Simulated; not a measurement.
## Response to strain in HfS2

The reference is HfS2 in the CdI2 type structure (space group P-3m1, No. 164; a = 3.5475 Å, c = 5.5768 Å; layered, stacked along the Cartesian z axis).

Strains are applied to the cell and any free atomic positions relax.

All numbers come from PBEsol-D3(BJ) (plane waves to 420 eV, PAW, spin-orbit coupling left out).

Computed cases, in order: isotropic strain −3.00 %; isotropic strain −2.50 %; isotropic strain −2.00 %; isotropic strain −1.50 %; isotropic strain −1.00 %; isotropic strain −0.50 %; the unstrained base; isotropic strain +0.50 %; isotropic strain +1.00 %; isotropic strain +1.50 %; isotropic strain +2.00 %; isotropic strain +2.50 %.

Problem. Between which two neighbouring cases does the band gap open or close?

Solution. Between isotropic strain −2.50 % (zero) and isotropic strain −2.00 % (0.09 eV). The whole series: isotropic strain −3.00 %: zero; isotropic strain −2.50 %: zero; isotropic strain −2.00 %: 0.09 eV; isotropic strain −1.50 %: 0.19 eV; isotropic strain −1.00 %: 0.28 eV; isotropic strain −0.50 %: 0.36 eV; the unstrained base: 0.45 eV; isotropic strain +0.50 %: 0.53 eV; isotropic strain +1.00 %: 0.61 eV; isotropic strain +1.50 %: 0.68 eV; isotropic strain +2.00 %: 0.75 eV; isotropic strain +2.50 %: 0.82 eV.

A case with no gap was solved on a k-mesh chosen for an insulator, which is coarse for it. With Hf present, leaving out spin-orbit coupling can change the band edges. Stability against distortions was not tested. The final runs are not spin-polarised. The zero or small gap of HfS2 under isotropic strain −3.00 %, HfS2 under isotropic strain −2.50 %, HfS2 under isotropic strain −2.00 % and HfS2 under isotropic strain −1.50 % can change with the level of theory.

The program is a first-principles code.
